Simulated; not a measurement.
Take AlP in the zinc blende structure (space group F-43m, No. 216; a = 5.507 Å) as the base. Axes: x, y, z lie along the cube axes.

Computed with an electronic-structure code, PBE, PAW, cutoff 420 eV, scalar-relativistic without spin-orbit coupling, earlier PAW set.

For the base:

```
Property                                     Value
-----------------------------  -------------------
Shortest interatomic distance              2.385 Å
Valence-band top at Γ          0.00, 0.00, 0.00 eV
```

It is then changed as follows: biaxial strain +1.80 %, plane normal [111], relaxed out of plane (Cartesian); in-plane vectors clamped, the third vector and the atoms free.

Q: What happens to the shortest interatomic distance, out-of-plane strain, in-plane stress and valence-band top at Γ?

A: The shortest interatomic distance increases by 0.002 Å (2.385 Å → 2.387 Å); the out-of-plane strain comes out as -0.90 %; the mean in-plane stress (compression positive) comes out as -3.1 GPa; the valence-band top at Γ (three highest levels, from the VBM) becomes 0.00, -0.19, -0.19 eV (base: 0.00, 0.00, 0.00 eV).

The levels and masses belong to the bands next to the band gap. Stability against distortions was not tested.
